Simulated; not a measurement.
Here is the system:

```
BP
1.0
    3.22279     0.00000     0.00000
    1.61139     2.79102     0.00000
    1.61139    -0.93034     2.60516
B P
1 1
Direct
  0.00059   0.99970   0.99911
  0.49941   0.25030   0.75089
```

No spin polarisation.

Level of theory: PBEsol, without spin-orbit coupling. k-mesh 13×13×13 (Γ-centred); smearing 0.05 eV (Fermi–Dirac).

Task: What valence-band top at Γ (three highest levels, from the VBM) does the calculation give?

Result: 0.00, -0.09, -0.09 eV.

Task: Predict the space group.

Result: R3m (No. 160).

The levels and masses belong to the bands next to the band gap. The cells carry an imposed strain or load. No phonon test of stability was made. The cell was made from BP in the zinc blende structure (space group F-43m, No. 216) by this change: biaxial strain +0.83 %, plane normal [111], relaxed out of plane.
